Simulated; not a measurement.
Take AlN in the zinc blende structure (space group F-43m, No. 216; a = 4.403 Å) as the base. Axes: x, y, z lie along the cube axes.

Method: PBE, PAW, cutoff 420 eV, no spin-orbit coupling.

For the base:

The valley order comes out as X along ⟨100⟩ 3.31 eV; Γ 3.98 eV and the valence-band top at Γ is 0.00, 0.00, 0.00 eV.

The change: the cell is compressed by 0.50 % along z with no lateral relaxation; the atoms relax in the strained cell.

What happens to the valley order and valence-band top at Γ?

The valley order (the lowest conduction-band minima on the path, energy above the VBM, named in the base's zone) goes from X along ⟨100⟩ 3.31 eV; Γ 3.98 eV to X along [001] 3.29 eV; X along [100] 3.31 eV; Γ 4.01 eV; the valence-band top at Γ (three highest levels, from the VBM) goes from 0.00, 0.00, 0.00 eV to 0.00, -0.02, -0.02 eV.

The levels and masses belong to the bands next to the band gap. Whether these cells are dynamically stable was not tested. This is not the structure that AlN has at room temperature and ambient pressure.
